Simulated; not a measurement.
## Short convergence ladders for a (001) slab of Ag2F (cut from a parent of space group no. 164; 6 atoms in the cell)

```
CELL_PARAMETERS angstrom
      3.00408     0.00000     0.00000
     -1.50204     2.60161     0.00000
      0.00000     0.00000    23.26432
ATOMIC_POSITIONS crystal
  Ag 0.33333 0.66667 0.30089
  Ag 0.66667 0.33333 0.45226
  F  0.00000 0.00000 0.37657
  Ag 0.33333 0.66667 0.54774
  Ag 0.66667 0.33333 0.69911
  F  0.00000 0.00000 0.62343
```

Base method: PBEsol, default PAW files made with PBE (plane waves).

Base settings: basis.ecutwfc = 420 eV; kpoints.mp_grid.grid = 11 11 1; hamiltonian.xc = pbesol; hamiltonian.pseudopotentials = {kind: paw} (the program's default PAW files); scf.occupations.method = gaussian; scf.occupations.width = 0.1 eV.

The count of work is k-points × plane waves × bands × iterations; it is no time. 

**The vacuum**

The mesh stays at the base's, so the ladder's end is converged at best in this setting alone.

Only quantities that move along the ladder and can be compared are tabulated.

```tsv
vacuum between outermost atoms (Å)	free energy less the last step's (meV/atom)	largest difference of a force vector from the last step's (eV/Å)	count of work / last
3.0	-109.35	0.894	0.24
4.0	-22.39	0.202	0.30
5.0	-3.22	0.032	0.36
6.0	-0.51	0.007	0.39
7.0	-0.13	0.003	0.41
8.0	-0.05	0.001	0.44
10.0	0.01	0.000	0.49
12.0	0.01	0.000	0.54
14.0	0.00	0.000	0.59
17.0	0.00	0.000	0.67
20.0	0.00	0.000	0.74
25.0	0.00	0.000	0.87
30.0	0.00	0.000	1.0
```

Smallest vacuum between outermost atoms (Å) that holds the free energy within 1 meV/atom of the last step, with all finer ones: 6.0, at 0.39 of the last step's count of work; the step before is off by 3.2 meV/atom.

Smallest vacuum between outermost atoms (Å) that holds the forces within 0.01 eV/Å of the last step, with all finer ones: 6.0, at 0.39 of the last step's count of work; the step before is off by 0.032 eV/Å.

**The plane-wave cutoff**

The mesh stays at the base's, so the ladder's end is converged at best in this setting alone.

Only quantities that move along the ladder and can be compared are tabulated.

| basis.ecutwfc | free energy less the last step's (meV/atom) | largest difference of a force vector from the last step's (eV/Å) | count of work / last |
|---|---|---|---|
| 210 eV | 7442.52 | 0.677 | 0.14 |
| 250 eV | 1867.82 | 0.242 | 0.18 |
| 295 eV | 354.49 | 0.068 | 0.24 |
| 355 eV | 35.83 | 0.008 | 0.28 |
| 420 eV | 3.34 | 0.001 | 0.34 |
| 505 eV | 0.73 | 0.001 | 0.48 |
| 630 eV | 0.36 | 0.001 | 0.66 |
| 840 eV | 0.00 | 0.000 | 1.0 |

Coarsest basis.ecutwfc that holds the forces within 0.01 eV/Å of the last step, with all finer ones: 355 eV, at 0.28 of the last step's count of work; the step before is off by 0.068 eV/Å.

Coarsest basis.ecutwfc that holds the free energy within 5 meV/atom of the last step, with all finer ones: 420 eV, at 0.34 of the last step's count of work; the step before is off by 36 meV/atom.

On the base run: the starting cell comes from a database of computed structures (which also holds hypothetical and non-ambient phases and stackings), without a prior relaxation at this level. The slab is cut from that crystal, and its faces are unrelaxed. Its lattice was rescaled by up to half a per cent. Spin polarisation is off, though cut faces can carry moments; the slab shows no gap.

Left out of this page: 1 run of the series outside the window shown, repeating another row's setting, or not comparable.

Keys are those of the program.
